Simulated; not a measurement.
Functionals compared on the (110) surface of fluorite in its 1x1 cell (cut with top plane Ca + 2 F, bottom plane Ca + 2 F), outermost plane spacing 1.95 Å in the ideal cut, in the program (plane waves, PAW). The structure was relaxed with PBE; the other rows are single points on it, each with its references at the same level. Cutoff 420 eV (500 eV for r2SCAN). Ionisation potential less electron affinity is the bulk band gap; PBE's edges come from a band calculation, the others move with the bulk's levels on the slab's mesh. HSE06 used the coarser mesh 4x3x1.

Set-up: 21 atoms, Ca7F14, 11.7 Å thick at the start; mesh 7x5x1; 0.025 eV smearing; dipole correction on; all atoms relaxed; symmetry of the start imposed; no spin, no spin-orbit, no U. These notes are the PBE run's.

A dash marks a value that is undefined for that row or was read on another mesh.

```
functional  surface energy (J/m²)  ionisation potential (eV)  electron affinity (eV)         rough cost of the single point
----------  ---------------------  -------------------------  ----------------------  -------------------------------------
PBE                          0.59                       7.35                    0.21                                      –
LDA                          0.79                          –                       –          very roughly 100 core-seconds
PBEsol                       0.65                       7.38                    0.42         around 90 core-seconds (rough)
RPBE                         0.47                          –                       –           very roughly 90 core-seconds
r2SCAN                       0.74                       7.77                   -0.03  about 3 core-minutes (a rough figure)
HSE06                           …                          …                       …         around 11 core-minutes (rough)
```

Complete the blanks.


- HSE06, surface energy (J/m²): 0.64
- HSE06, ionisation potential (eV): 8.82
- HSE06, electron affinity (eV): -0.39

The program is an electronic-structure code.
